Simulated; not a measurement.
End structure of the (011) surface of monoclinic ZrO2 in its 1x1 cell (cut with top plane 2 O, bottom plane 2 O), outermost plane spacing 0.16 Å in the ideal cut:

```xyz
48
Lattice="5.1893 0.0000 0.0000 0.9035 7.4560 0.0000 0.0000 0.0000 30.0000" Properties=species:S:1:pos:R:3 pbc="T T T"
O      0.8285     7.4196     8.1820
O      2.5389     2.8035     8.3776
Zr     3.8703     4.3261     8.7847
O      3.3658     6.3423     8.5382
Zr     3.5144     0.8790     8.8453
O      4.8229     2.4895     9.2914
O      5.7689     4.8461     9.3685
Zr     1.6589     6.5772     9.8046
O      1.8833     0.9766    10.2994
Zr     1.2805     3.0172    10.3323
O      2.8818     4.5308    10.4902
O      4.2721     0.1056    10.6235
O      5.2215     3.5852    11.9074
O      2.3671     6.4934    12.0928
Zr     3.0077     0.5325    12.2141
O      2.3825     2.6033    12.2678
Zr     3.5076     4.6082    12.5735
O      4.7313     6.1736    13.0417
O      4.7522     1.1259    13.2325
Zr     0.7821     2.6937    13.7409
O      1.9083     4.6696    14.0243
Zr     1.2631     6.7446    14.0508
O      1.9298     0.7793    14.1817
O      4.2764     3.7361    14.3539
O      5.1987     7.2335    15.6461
O      1.4525     2.7343    15.8183
Zr     3.0226     4.2250    15.9491
O      2.3775     6.3000    15.9757
Zr     2.6002     0.8199    16.2591
O      3.8194     2.3877    16.7675
O      4.7438     4.7960    16.9584
Zr     0.7782     6.3615    17.4265
O      0.9997     0.9104    17.7322
Zr     5.5639     2.9811    17.7859
O      1.9187     4.4762    17.9072
O      4.2536     7.3844    18.0926
O      4.2995     3.4080    19.3765
O      1.4040     6.4388    19.5098
Zr     2.1017     0.4964    19.6677
O      1.4990     2.5370    19.7006
Zr     2.6269     4.3924    20.1954
O      3.7062     6.1235    20.6315
O      3.7487     1.0241    20.7086
Zr     5.0572     2.6346    21.1547
O      0.9200     4.6273    21.4618
Zr     5.6048     6.6435    21.2153
O      0.8434     0.7101    21.6224
O      3.4573     3.5500    21.8180
```

Model: 48-atom slab, O32Zr16, 13.6 Å thick at the start, 3x2x1 mesh, Fermi-Dirac 0.025 eV, dipole correction, single point; on the structure that PBE left under its start's symmetry; no spin, no spin-orbit, no U.

**Question.** What is the computed surface energy (mean of both faces) (HSE06, at the PBE geometry)?

**Answer.** 90 meV/Å²

**Question.** Predict the ionisation potential (bulk valence edge below the top vacuum level) from HSE06, at the PBE geometry.

**Answer.** 7.01 eV

**Question.** Estimate the gap of the slab on its k-mesh that HSE06, at the PBE geometry returns for this input.

**Answer.** 5.17 eV

**Question.** Predict the highest filled level below the top vacuum level from HSE06, at the PBE geometry.

**Answer.** 7.00 eV
